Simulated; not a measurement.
Pd: response to strain

Base system: Pd in the fcc (Cu type) structure (space group Fm-3m, No. 225).

```
CELL_PARAMETERS angstrom
      0.00000     1.97138     1.97138
      1.97138     0.00000     1.97138
      1.97138     1.97138     0.00000
ATOMIC_POSITIONS crystal
  Pd 0.00000 0.00000 0.00000
```

Cartesian axes are those of the cell as printed.

Strains are applied to the cell and any free atomic positions relax.

The values are results of PBE (plane waves to 420 eV, PAW, no spin-orbit coupling), not measurements.

Candidates:
(a) uniaxial strain ε_xx = −0.25 %
(b) uniaxial strain ε_xx = −2.45 %
(c) isotropic strain +3.97 %

Notes on the quantities. energy relative to the base: free energy F.

Order them by energy relative to the base, highest first.

(c) isotropic strain +3.97 % (+95 meV/atom), (b) uniaxial strain ε_xx = −2.45 % (+6.0 meV/atom), (a) uniaxial strain ε_xx = −0.25 % (+0.1 meV/atom)

Without a gap, meshes like the base's 20×20×20 leave anisotropic stresses uncertain by several tenths of a GPa, and small strain energies with them. Stability against distortions was not tested. All final runs are without spin polarisation. Pd lies near a magnetic instability that expansion can trigger; it was not tested.

The program is a first-principles code.
